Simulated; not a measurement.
This concerns the reaction energy. Reaction: GdO (gas) → Gd (hcp) + O (atom). A negative value means that the right-hand side lies lower.

Gd (hcp, P6₃/mmc), 2 atoms in the cell; spin state with PBE: parallel moments, net moment 15.2 μB a cell, k-point mesh 24×24×10 on the run's own vectors. Conventional cell: a = b = 3.655 Å, c = 5.849 Å, α = β = 90.00°, γ = 120.00°.

An isolated O atom (triplet) in a box of 11 × 11 × 12 Å.

An isolated GdO molecule (9-fold spin state) in a box of 11 × 11 × 14 Å.

Plane-wave PAW calculations with the program, its default PAW set, cutoff 420 eV, 500 eV for r2SCAN. The structures are at rest with PBE; other levels are single points on them. Neutral cells; Fermi-Dirac smearing of at most 0.10 eV in the solids, energies taken to zero width. The lattices are those relaxed with PBE, so at other levels the solids can be strained, which adds to the spread. A dispersion term (D3(BJ), or D4 for r2SCAN) was computed beside these levels and is taken off wherever the name lacks it. No zero-point or thermal terms. The runs are scalar-relativistic, without spin-orbit coupling. Runs with 4f elements can settle in higher electronic states, so these values are less sure. Spin states are those reached from the starting moments, not proven ground states.

What value does r2SCAN give?

3.80 eV, for GdO (gas) → Gd (hcp) + O (atom).

What do the other levels give, and how wide is the spread?


| Functional | value (eV) | less r2SCAN |
|---|---|---|
| PBE | 4.25 | 0.45 |

The levels span 0.45 eV, from r2SCAN (3.80) to PBE (4.25).
